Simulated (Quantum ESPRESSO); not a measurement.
Troubleshooting Quantum ESPRESSO: a failed run on LuIr2 (Fd-3m, 6 atoms in the cell). The aim is a self-consistent single point with DFT, PBEsol, plane waves, PSlibrary PAW (PBE) pseudopotentials.

Cell that was meant: a = 5.2701 Å, b = 5.2701 Å, c = 5.2701 Å, α = 60.00°, β = 60.00°, γ = 60.00°.

Part of the input:

```fortran
Lu    0.0000000000    0.0000000000    0.0000000000
Lu    0.2500000000    0.2500000000    0.2500000000
K_POINTS automatic
6 6 6
```

Output (repeated stretches shortened):

```
     This program is part of the open-source Quantum ESPRESSO suite
     for quantum simulation of materials; please cite

 %%%%%%%%%%%%%%%%%%%%%%%%%%%%%%%%%%%%%%%%%%%%%%%%%%%%%%%%%%%%%%%%%%%%%%%%%%%%%%
     Error in routine card_kpoints (1):
      end of file while reading automatic k points
 %%%%%%%%%%%%%%%%%%%%%%%%%%%%%%%%%%%%%%%%%%%%%%%%%%%%%%%%%%%%%%%%%%%%%%%%%%%%%%

     stopping ...
```

Question: From the messages shown, name the fault and mend the input.

Answer: The fault is an automatic mesh without its three shifts. The card takes six integers. To fix it, add the shifts. The program stopped before any SCF iteration.

The sound input it was made from differs as follows (other fixes are possible):
```diff
-6 6 6
+6 6 6  0 0 0
```

With that input, the run converged in 21 iterations: free energy E − TS -56655.0884 eV; Fermi level (on the code's own zero) 16.05 eV; pressure -3.60 GPa (DFT, PBEsol, plane waves, PSlibrary PAW (PBE) pseudopotentials).

On the sound input: the starting cell comes from a database of published, mostly measured structures (it also holds non-ambient and calculated ones), without a prior relaxation at this level. Spin polarisation is off. With a pressure of about -4 GPa the cell is away from its equilibrium volume at this level.
